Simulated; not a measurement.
# Migration barriers: interstitial F in rock-salt CaO, charge state -1

Defect: interstitial F in rock-salt CaO, charge state -1. All values below come from PBE, PAW (plane waves to 420 eV).

Cell of 64 host sites held at the relaxed PBE lattice; the Γ point alone; Fermi-Dirac width 0.01 eV, spin-restricted; finite-size errors left in. Static, classical nuclei. The charge state is imposed; whether it is stable for some Fermi level was not computed. Sites that were not tried may lie lower.

Barriers: single points on a 2×2×2 k-point mesh shifted by half a step at the bands' geometries (they differ from the bands' own by up to 0.08 eV, and are uncertain by about as much).

| Route | Start site over the lowest site run (eV) | Hop (Å) | Forward barrier (eV) | Backward barrier (eV) | Neighbours at the start | Neighbours at the saddle | Saddle order | Forward, on the band's own sampling (eV) |
|---|---|---|---|---|---|---|---|---|
| several atoms move together, F the farthest | 0.00 | 2.41 | 1.18 | 1.18 | 4 Ca at 2.14; 4 O at 2.44 Å | 2 Ca at 2.03; 2 O at 2.32 Å | inconclusive, on a symmetry element | 1.10 |

Paths come from nudged elastic bands with a climbing image.  A band can be held on a symmetry element, so unchecked saddle points there may be too high.
